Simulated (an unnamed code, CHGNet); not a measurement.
For ZnCl2 (I-42d, No. 122), the machine-learned potential CHGNet 0.3.0 (trained on PBE and PBE+U data) gives:

| Quantity | Value |
|---|---|
| lattice constant a | 5.810 Å |
| c axis length | 10.462 Å |

What does PBE (plane waves, PAW; the unnamed code) give for the same quantities?


- lattice constant a: 5.897 Å (goes up by 1.5 %)
- lattice parameter c: 10.037 Å (shrinks by 4.1 %)

Changes are worked out from the printed values.

Unless a cell is named, each level is at its own relaxed cell (CHGNet 0.3.0 29.43, PBE 29.09 Å³/atom).

The unnamed code's density-functional and Hartree–Fock values are scalar-relativistic unless marked +SOC, with PAW data made under PBE.
